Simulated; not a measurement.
Unnamed-code run on Co (Fm-3m, 1 atom in the cell): self-consistent single point.

Method: PBEsol, default PAW files made with PBE (plane waves; the unnamed code).

```yaml
crystal:
  lattice:
    - [0.00000, 1.73997, 1.73997]
    - [1.73997, 0.00000, 1.73997]
    - [1.73997, 1.73997, 0.00000]
  atoms:
    - { symbol: Co, position: [0.00000, 0.00000, 0.00000], spin: 3.0 }
```
(The spins are starting values, not results.)

Reference input (self-consistent single point, DFT, LDA (PW92), plane waves, default PAW files made with PBE): basis.ecutwfc = 420 eV; kpoints.mp_grid.grid = 13 13 13; hamiltonian.xc = lda; hamiltonian.pseudopotentials = {kind: paw} (the program's default PAW files); magnetization.spin_polarized = true; scf.occupations.method = fermi_dirac; scf.occupations.width = 0.1 eV. This run's input differs from it in these lines:

Unnamed-code input:
```diff
@@ -13,3 +13,3 @@
 hamiltonian:
-  xc: lda
+  xc: pbesol
   pseudopotentials:
```

Output, abridged:

```
SCF iter   1: F=—  HF=-5093.071147 eV  |F-HF|=—  |Δ(HF+E_count)|=         —  Δρ=2.21e-1 (↑2.21e-1 ↓7.00e-2)  dr2=1.91e0  dr2_m=1.83e0  M=1.745 μB ∫|m|=1.803 μB  β_m=0.30  ethr=3.10e-3  ⟨swp⟩=5.1  Hψ=11439  notcnv=0
Mixer restart at iter 1: flushing history
all-band conjugate gradients solve this SCF's bands
preconditioner: auto → none
   [... lines left out ...]
SCF iter   8: F=—  HF=-5092.992967 eV  |F-HF|=—  |Δ(HF+E_count)|=   2.53e-9  Δρ=2.60e-6 (↑2.16e-6 ↓2.60e-6)  dr2=1.52e-9  dr2_m=5.97e-11  M=1.623 μB ∫|m|=1.745 μB  β_m=0.98  ethr=9.48e-10  ⟨swp⟩=2.1  Hψ=3356  notcnv=0  defer=48
SCF iter   9: F=-5092.992967 eV  HF=-5092.992967 eV  |F-HF|=2.96e-10  |Δ(HF+E_count)|=  2.26e-10  Δρ=1.55e-6 (↑7.61e-7 ↓1.55e-6)  dr2=3.74e-10  dr2_m=2.02e-11  M=1.623 μB ∫|m|=1.745 μB  ethr=8.93e-12  ⟨swp⟩=2.7  Hψ=7140  notcnv=0
SCF 1 converged in 9 iterations: F = -5092.992967 eV  dr2 = 3.74e-10
Magnetization: 1.6228 μB (9.3114 up, 7.6886 down)
Absolute magnetization: 1.7454 μB (∫|ρ↑−ρ↓|, with the PAW one-centre terms)
Spin contamination: 0.0215 ħ² per cell (⟨S²⟩ above its minimum at these occupations)
Per-site moments (μB) at R_I (Å): [(1.6793881327342992, 1.0150325334111714)]
Free energy (F): -5092.992967 eV
Internal energy: -5092.958846 eV  (E = F + TS)
E sigma→0 (E₀):  -5092.975907 eV
Entropy (-TS):   -0.034121 eV (-34.121 meV/atom)
Fermi energy:    19.265097 eV
--- Forces (eV/Å), atoms counted from 1 ---
  atom   1  Co    -0.00000000     0.00000000    -0.00000000
--- Stress (GPa, compression-positive) ---
       -2.411708      -0.000000      -0.000000
       -0.000000      -2.411708       0.000000
       -0.000000      -0.000000      -2.411708
  P = ⅓ Tr σ = -2.4117 GPa (-24.117 kbar)
  The stress holds the Pulay correction. Without it, at fixed plane waves, as pw.x and ABINIT print it: P = -2.6200 GPa
```

The run converged in 9 iterations. Against the reference run the pressure goes from -10.87 to -2.41 GPa and the size of the net moment moves little (1.60 to 1.62 μB/atom).

The starting cell comes from a database of computed structures (which also holds hypothetical and non-ambient phases and stackings), without a prior relaxation at this level. Its lattice was rescaled by a random factor within 2.5 % of one. With one magnetic atom in the cell only a parallel order is possible. The unnamed code's pressure includes its estimate of the finite-basis (Pulay) stress.
